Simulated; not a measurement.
**PBE-D3(BJ) against PBEsol-D3(BJ): SnS2, strain tensor (xx, yy, zz, yz, xz, xy) = (−0.89, −2.30, +1.19, +0.90, −1.93, +0.04) %**

Take SnS$_{2}$ in the CdI2 type structure (space group P-3m1, No. 164; a = 3.669 Å, c = 5.808 Å; layered, stacked along the Cartesian z axis) as the base. Axes: x lies along a and z along c of the hexagonal cell.

(Cell as relaxed with PBE-D3(BJ).)

Levels (PAW, earlier PAW set): PBE-D3(BJ) (420 eV, no SOC); PBEsol-D3(BJ) (420 eV, no spin-orbit coupling).

Each level relaxes its own structure.

```json
[
 {"base": "volume per atom", "PBE-D3(BJ)": "22.57 Å³", "PBEsol-D3(BJ)": "21.15 Å³"},
 {"base": "lattice parameter a", "PBE-D3(BJ)": "6.934 bohr", "PBEsol-D3(BJ)": "6.852 bohr"},
 {"base": "band gap", "PBE-D3(BJ)": "1.27 eV", "PBEsol-D3(BJ)": "0.96 eV"}
]
```

Modification: strain tensor (xx, yy, zz, yz, xz, xy) = (−0.89, −2.30, +1.19, +0.90, −1.93, +0.04) %, atoms relaxed at fixed cell.

| quantity | PBE-D3(BJ) | PBEsol-D3(BJ) |
|---|---|---|
| band gap | 1.31 eV | ___ |
| smallest direct gap | 1.89 eV | ___ |
| pressure (mean of the normal stresses, compression positive) | 1.77 GPa | ___ |

**Question.** What does PBEsol-D3(BJ) give?

**Answer.** 
- band gap, PBEsol-D3(BJ): 1.01 eV
- smallest direct gap, PBEsol-D3(BJ): 1.89 eV
- pressure (mean of the normal stresses, compression positive), PBEsol-D3(BJ): 1.95 GPa

PBE-D3(BJ)'s band gap lies 0.30 eV above PBEsol-D3(BJ)'s; PBE-D3(BJ)'s pressure lies 0.185 GPa below PBEsol-D3(BJ)'s; the two agree on the smallest direct gap. Neither level is exact; PBEsol-D3(BJ) is the comparison here, not a measurement.

Whether these cells are dynamically stable was not tested.
